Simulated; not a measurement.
```xyz
8
Lattice="3.3886 0.0000 0.0000 -1.6943 2.9346 0.0000 0.0000 0.0000 22.1718" Properties=species:S:1:pos:R:3 pbc="T T T"
In     0.0000     0.0000     0.0035
In     0.0000     1.9564     2.7809
In     0.0000     3.9129     5.5534
In     0.0000     0.0000     8.3147
In     0.0000     1.9564    11.0856
In     0.0000     3.9129    13.8469
In     0.0000     0.0000    16.6194
In     0.0000     1.9564    19.3968
```

Level of theory: PBE (plane waves to 420 eV, PAW). Spin–orbit coupling is left out. Its k-point mesh 27×27×6, Fermi–Dirac width 0.1 eV.

Problem. This stack holds a planar fault. Which, and at what energy?

Solution. 1 × intrinsic fault in 3C of In (in a parent form that need not be the stable one), layers hcccccch; about 20 mJ/m² each.
